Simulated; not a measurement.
Take C in the diamond structure (space group Fd-3m, No. 227; a = 3.5603 Å) as the base. Axes: x, y, z lie along the cube axes.

Calculations: r2SCAN (PAW; 500 eV plane waves; without spin-orbit coupling).

Strains are applied to the cell and any free atomic positions relax.

One change was made to it. Results:

```json
[
 {"quantity": "valence-band top at Γ (three highest levels, from the VBM)", "base": "0.00, 0.00, 0.00 eV", "after": "0.00, -0.01, -0.01 eV"},
 {"quantity": "valley order (the lowest conduction-band minima on the path, energy above the VBM, named in the base's zone)", "base": "a point along ⟨100⟩, about 1.3 Å⁻¹ from Γ 4.36 eV", "after": "a point along [001], about 1.3 Å⁻¹ from Γ 4.36 eV; a point along [100], about 1.3 Å⁻¹ from Γ 4.36 eV"},
 {"quantity": "pressure (mean of the normal stresses, compression positive)", "base": "0.01 GPa", "after": "0.02 GPa"}
]
```

Question: Which of these changes matches the shifts?
(A) tensor shear ε_xy = +1.43 %
(B) tensor shear ε_xy = +2.00 %
(C) tensor shear ε_xy = +1.71 %
(D) tensor shear ε_xy = +0.29 %

Answer: D, tensor shear ε_xy = +0.29 %. For comparison, the valley order in the other runs: tensor shear ε_xy = +1.71 % gives a point along [001], about 1.3 Å⁻¹ from Γ 4.19 eV; a point along [100], about 1.3 Å⁻¹ from Γ 4.33 eV; Γ 5.35 eV; tensor shear ε_xy = +2.00 % gives a point along [001], about 1.5 Å⁻¹ from Γ 4.13 eV; a point along [100], about 1.3 Å⁻¹ from Γ 4.32 eV; Γ 5.26 eV; tensor shear ε_xy = +1.43 % gives a point along [001], about 1.3 Å⁻¹ from Γ 4.24 eV; a point along [100], about 1.3 Å⁻¹ from Γ 4.33 eV; Γ 5.44 eV.

The levels and masses belong to the bands next to the band gap. No phonon test of stability was made. Valley positions in the strained cells are read at the points of a coarse k-path, so the jump from 1.3 to 1.5 Å⁻¹ reflects its spacing and not a sudden move of the valley.
